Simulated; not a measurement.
The parent structure is CdS in the wurtzite structure (space group P6_3mc, No. 186; a = 4.1638 Å, c = 6.7662 Å).

Level of theory: r2SCAN (plane waves to 500 eV, PAW, spin-orbit coupling left out).

One change was made to it. Results:

The density increases by 0.175 g/cm³ to 4.90 g/cm³; the shortest interatomic distance decreases by 0.047 Å, from 2.544 Å to 2.497 Å; the band gap changes from 1.63 eV to zero.

Which change produced these results?
A. S → P
B. S → Pd
C. S → Si
D. Cd → Cu

A, S → P. For comparison, the density in the other runs: Cd → Cu gives 4.61 g/cm³; S → Pd gives 7.51 g/cm³; S → Si gives 4.68 g/cm³.

No phonon test of stability was made. As relaxed here, CdP, CuS, CdPd and CdSi are hypothetical phases, not in the database extracts checked. All final runs are without spin polarisation. CdP, CdPd (to P6_3/mmc) and CdSi (to P6_3/mmc) changed shape or symmetry markedly on relaxing and may have left the parent's structure type.

The program is an electronic-structure code.
